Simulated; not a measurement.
Functionals compared on N on the 1x1 (111) surface of fcc Pd, one in a 2x2 cell, started at the site 'bridge Pd-Pd (span 2.8 Å)', in the program (plane waves, PAW). The structure was relaxed with PBE; the other rows are single points on it, each with its references at the same level. Cutoff 420 eV (500 eV for r2SCAN).

Model: 17-atom slab, 6.8 Å thick at the start under the adsorbate (thin: gaps and levels are the slab's own), 6x6x1 mesh, Fermi-Dirac 0.1 eV, dipole correction, 8 atoms held, the rest relaxed; start symmetry kept, larger cells not searched; no spin, no spin-orbit, no U, no dispersion correction. At the end it is bonded to 3 Pd. In PBE it is, or lies within 0.03 eV of, the lowest of the starts that converged. These notes are the PBE run's. Adsorption energies are against ½ N2(g). A negative adsorption energy means that the adsorbate is more stable on the surface than in its reference.

| functional | adsorption energy (eV) | work function of the top face (eV) | change of the work function (eV) | rough cost of the single point |
|---|---|---|---|---|
| PBE | 0.40 | 5.54 | 0.30 | – |
| RPBE | [?] | [?] | [?] | around 2.6 core-minutes (rough) |
| r2SCAN | 0.25 | 5.60 | 0.38 | roughly 8 core-minutes |

Q: Complete the blanks.

A: 
- RPBE, adsorption energy (eV): 0.70
- RPBE, work function of the top face (eV): 5.36
- RPBE, change of the work function (eV): 0.32

The program is an electronic-structure code.
